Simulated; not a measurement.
## Rb2InAgCl6 with two functionals, biaxial strain +4.44 %, plane normal [001], relaxed out of plane

Consider Rb₂InAgCl₆ (space group Fm-3m, No. 225; a = 10.557 Å; a cell from a computed database, its experimental status unchecked). Axes: x, y, z lie along the cube axes.

(Cell as relaxed with PBE.)

Levels (PAW): PBE (420 eV, scalar-relativistic without spin-orbit coupling); PBEsol (420 eV, scalar-relativistic without spin-orbit coupling).

Each level relaxes its own structure.

| base | PBE | PBEsol |
|---|---|---|
| volume per atom | 29.42 Å³ | 27.39 Å³ |
| lattice parameter a | 10.557 Å | 10.308 Å |
| band gap | 0.98 eV | 0.77 eV |

One thing is altered: tensile biaxial strain of 4.44 % in the plane normal to [001], as in epitaxy on a mismatched substrate; the out-of-plane cell vector and the atoms relax.

```csv
quantity,PBE,PBEsol
out-of-plane strain,-3.31 %,___
shift of the gap caused by the change,+0.17 eV,___
```

Problem. Predict the PBEsol column.

Solution. 
- out-of-plane strain, PBEsol: -3.00 %
- shift of the gap caused by the change, PBEsol: +0.14 eV

PBE's out-of-plane strain lies 0.304 % below PBEsol's; PBE's shift of the gap caused by the change lies 0.035 eV above PBEsol's. Neither level is exact; PBEsol is the comparison here, not a measurement.

Whether these cells are dynamically stable was not tested.
